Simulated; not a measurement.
**Pressure series in RbBr**

Base system: RbBr in the rock salt structure (space group Fm-3m, No. 225).

```
CELL_PARAMETERS angstrom
      0.00000     3.50886     3.50886
      3.50886     0.00000     3.50886
      3.50886     3.50886     0.00000
ATOMIC_POSITIONS crystal
  Rb 0.00000 0.00000 0.00000
  Br 0.50000 0.50000 0.50000
```

Cell and atoms are relaxed at each pressure.

Computed with PBE (plane waves to 420 eV, PAW, no spin-orbit coupling).

Computed cases, in order: pressure −1 GPa; 0 GPa (base); pressure 0.3 GPa; pressure 0.7 GPa; pressure 1.5 GPa; pressure 3 GPa; pressure 5 GPa; pressure 7.5 GPa; pressure 10 GPa.

Q: Between which two neighbouring cases does the gap turn between direct and indirect?

A: Between pressure 7.5 GPa (5.03 eV, direct at Γ) and pressure 10 GPa (5.11 eV, indirect, Γ → X). The whole series: pressure −1 GPa: 3.94 eV, direct at Γ; 0 GPa (base): 4.19 eV, direct at Γ; pressure 0.3 GPa: 4.25 eV, direct at Γ; pressure 0.7 GPa: 4.32 eV, direct at Γ; pressure 1.5 GPa: 4.44 eV, direct at Γ; pressure 3 GPa: 4.62 eV, direct at Γ; pressure 5 GPa: 4.83 eV, direct at Γ; pressure 7.5 GPa: 5.03 eV, direct at Γ; pressure 10 GPa: 5.11 eV, indirect, Γ → X.

Load acts through the strain it causes; cell and atoms are relaxed under it. Stability against distortions was not tested. Competing high-pressure phases were not computed: real RbBr changes to the CsCl structure at a pressure far below that of the turn, so the rock salt cells at the high-pressure end are hypothetical.

The program is a quantum-chemistry and plane-wave code.
